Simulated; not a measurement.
Output of an unnamed-code run (abridged):

```
WARN dft: RAYON_NUM_THREADS=1 ignored (pool sized by the plan → 1); use --threads N
Pseudopotentials: kind: paw
Pseudopotential: Ta, paw, valence charge 13
Crystal: 1 atoms, lattice volume = 18.239 Å³
Basis set: ecut = 420 eV, 369 PW (Γ), exchange–correlation on 40×40×40 points (8 copies of the dense FFT grid, shifted against one another)
Bands: 11, of which v1, the nominal top of the filled ones, is band 7 counted from 1 (6 counted from 0)
Symmetry: 48 space group operations
Space group: Im-3m (ITA 229), of the structure as read, at distance tolerance 2.6e-5 Å
k-points: 104 of 2744
Initial density: superposition of atomic densities (chi_scale 0.1, normalization cell)
Initial wavefunctions: pseudopotential atomic-orbital guess
Eigensolver: davidson
Functional: x = pbe(κ = 0.804, μ = 0.2195149727645171), c = pbe(β = 0.06672455060314922)
SCF iter   1: F=—  HF=-9933.356706 eV  |F-HF|=—  |Δ(HF+E_count)|=         —  Δρ=4.12e-2  dr2=3.26e-1  ethr=3.10e-3  ⟨swp⟩=5.0  Hψ=5897  notcnv=0
all-band conjugate gradients solve this SCF's bands
preconditioner: auto → none
SCF iter   2: F=—  HF=-9933.243077 eV  |F-HF|=—  |Δ(HF+E_count)|=   1.14e-1  Δρ=1.55e-2  dr2=2.41e-2  ethr=2.51e-3  ⟨swp⟩=2.6  Hψ=2662  notcnv=0  defer=33
SCF iter   3: F=—  HF=-9933.241468 eV  |F-HF|=—  |Δ(HF+E_count)|=   1.61e-3  Δρ=4.63e-3  dr2=1.32e-3  ethr=1.86e-4  ⟨swp⟩=2.3  Hψ=1544  notcnv=0  defer=33
SCF iter   4: F=—  HF=-9933.241771 eV  |F-HF|=—  |Δ(HF+E_count)|=   3.03e-4  Δρ=1.91e-4  dr2=1.64e-6  ethr=1.02e-5  ⟨swp⟩=1.0  Hψ=1111  notcnv=0  defer=33
SCF iter   5: F=—  HF=-9933.241775 eV  |F-HF|=—  |Δ(HF+E_count)|=   4.48e-6  Δρ=2.46e-5  dr2=2.50e-8  ethr=7.69e-10  ⟨swp⟩=7.7  Hψ=5816  notcnv=0
SCF iter   6: F=-9933.241775 eV  HF=-9933.241775 eV  |F-HF|=2.09e-10  |Δ(HF+E_count)|=   4.05e-9  Δρ=2.82e-6  dr2=3.79e-10  ethr=1.92e-10  ⟨swp⟩=1.9  Hψ=3443  notcnv=0
SCF 1 converged in 6 iterations: F = -9933.241775 eV  dr2 = 3.79e-10
SCF converged after 6 iterations
Free energy (F): -9933.241775 eV
Harris-Foulkes:  -9933.241775 eV  (|F-HF|=2.09e-10)
Internal energy: -9933.237219 eV  (E = F + TS)
E sigma→0 (E₀):  -9933.239497 eV
Entropy (-TS):   -0.004557 eV (-4.557 meV/atom)
Fermi energy:    18.234499 eV
--- Per-component energies (eV) ---
  E_band       = -108.653655
  E_kinetic    = 393.024969
  E_local      = -554.513712  (includes V_loc(G=0)·N_el)
  E_nonlocal   = -11.013845
  E_hartree    = 200.174004
  E_xc         = -321.104680
  E_vxc        = -233.445048  (∫ρ·V_xc dr)
  E_paw        = -8304.628337  (= ΣΔE_a)
  E_vpaw       = -103.054194  (= ΣTr[D̂ρ^β])
  E_aug_tail   = 0.000091  (compensation charges beyond the density's cutoff)
  E_ewald      = -1335.175710
  E_smearing   = -0.004557  (= −TS)
  E_closure    = 0.000000  (closes the sum)
  Σ components = -9933.241775   (vs F -9933.241775, Δ=0.00e0)
--- Forces (eV/Å), atoms counted from 1 ---
  atom   1  Ta     0.00000000    -0.00000000     0.00000000
  max |Σ_I F_I| component: 6.37e-32 eV/Å
--- Stress (GPa, compression-positive) ---
        0.462292       0.000000      -0.000000
        0.000000       0.462292       0.000000
       -0.000000       0.000000       0.462292
  P = ⅓ Tr σ = 0.4623 GPa (4.623 kbar)
  The stress holds the Pulay correction. Without it, at fixed plane waves, as pw.x and ABINIT print it: P = 0.4257 GPa
--- Band table (eV; the first three rows and the last of 104) ---
  k-point 0: bands = ["-48.8805", "-14.8212", "-14.8212", "-14.8212", "10.3745", "18.9736", "18.9736", "18.9736", "22.2065", "22.2065", "32.7728"]
  k-point 1: bands = ["-48.8751", "-14.8818", "-14.8399", "-14.8215", "10.5981", "18.8282", "18.9289", "19.1930", "21.9752", "22.2066", "32.9723"]
  k-point 2: bands = ["-48.8600", "-15.0489", "-14.8922", "-14.8223", "11.2311", "18.4482", "18.7219", "19.8401", "21.6015", "22.2270", "33.3984"]
  k-point 103: bands = ["-48.6892", "-15.6118", "-15.6118", "-15.6118", "14.5067", "14.5067", "24.9836", "24.9836", "24.9836", "26.7204", "26.7204"]
```

The structure:

```
CELL_PARAMETERS angstrom
     -1.65825     1.65825     1.65825
      1.65825    -1.65825     1.65825
      1.65825     1.65825    -1.65825
ATOMIC_POSITIONS crystal
  Ta 0.00000 0.00000 0.00000
```

Q: Write an input that gives this output.

A: Other spellings and defaults could give the same log, and not every line can be read from it. The input that was run (DFT, PBE, plane waves, PAW files):

Unnamed-code input:
```yaml
crystal:
  lattice:
    - [-1.65825000, 1.65825000, 1.65825000]
    - [1.65825000, -1.65825000, 1.65825000]
    - [1.65825000, 1.65825000, -1.65825000]
  atoms:
    - { symbol: Ta, position: [0.00000000, 0.00000000, 0.00000000] }
basis:
  ecutwfc: 420.0
kpoints:
  mp_grid: { grid: [14, 14, 14] }
hamiltonian:
  xc: pbe
  pseudopotentials: { paw: { folder: ./paw }, kind: paw }
scf:
  occupations: { method: gaussian, width: 0.1 }
output:
  forces: true
  eigenvalues: true
  stress: true
```

The starting cell has typed, rounded lattice constants, without a prior relaxation at this level. Its lattice was rescaled by up to half a per cent. Spin-orbit coupling is off. Spin polarisation is off. The unnamed code's pressure includes its estimate of the finite-basis (Pulay) stress.

The unnamed code is a program for electronic structure.
